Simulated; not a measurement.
For ZnS (P6₃mc, No. 186; start COD 9013162; 6H polytype, not the common 2H wurtzite), PBEsol (plane waves, PAW) gives:

```
Property                              Result
------------------------------  ------------
equilibrium lattice constant a       3.786 Å
c axis length                       18.578 Å
cohesive energy                 3.30 eV/atom
band gap                             2.10 eV
```

Problem. What does r²SCAN (plane waves, PAW) give for the same quantities?

Solution. 
- lattice constant a: 3.810 Å (grows by 0.6 %)
- lattice parameter c: 18.695 Å (goes up by 0.6 %)
- cohesive energy: 3.19 eV/atom (drops by 0.11 eV/atom)
- band gap: 2.72 eV (goes up by 0.62 eV)

Changes are worked out from the printed values.

Unless a cell is named, each level is at its own relaxed cell (PBEsol 19.22, r²SCAN 19.58 Å³/atom).

Density-functional gaps are differences of (generalised) Kohn–Sham levels.

Caveats: the relaxation could not lower the start's symmetry, so the cell can be a saddle point above a distorted one (PBEsol, r²SCAN). The program's density-functional and Hartree–Fock values are scalar-relativistic unless marked +SOC, with PAW data made under PBE.
